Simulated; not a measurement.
**Response to strain in KF**

Start from KF in the rock salt structure (space group Fm-3m, No. 225; a = 5.421 Å). Axes: x, y, z lie along the cube axes.

Strains are applied to the cell and any free atomic positions relax; under biaxial strain the out-of-plane vector relaxes too.

Method: DFT with PBE, PAW potentials and a 420 eV plane-wave cutoff, spin-orbit coupling left out.

```json
[
 {"biaxial strain, plane normal [111], relaxed out of plane (%)": "-2.5", "band gap (eV)": "6.09"},
 {"biaxial strain, plane normal [111], relaxed out of plane (%)": "-2.08", "band gap (eV)": "6.07"},
 {"biaxial strain, plane normal [111], relaxed out of plane (%)": "-1.67", "band gap (eV)": "?"},
 {"biaxial strain, plane normal [111], relaxed out of plane (%)": "-1.25", "band gap (eV)": "6.03"},
 {"biaxial strain, plane normal [111], relaxed out of plane (%)": "-0.83", "band gap (eV)": "6.00"},
 {"biaxial strain, plane normal [111], relaxed out of plane (%)": "-0.42", "band gap (eV)": "5.98"},
 {"biaxial strain, plane normal [111], relaxed out of plane (%)": "0", "band gap (eV)": "5.96"}
]
```

Q: Fit E_g = E₀ + Dε (ε in %) to the rows shown and predict the withheld row.

A: Least squares on the printed values gives E₀ = 5.96 eV, D = -53.0 meV per % of strain (largest residual 0.00 eV); this predicts 6.05 eV, and the run gives 6.05 eV, in agreement.

Stability against distortions was not tested.
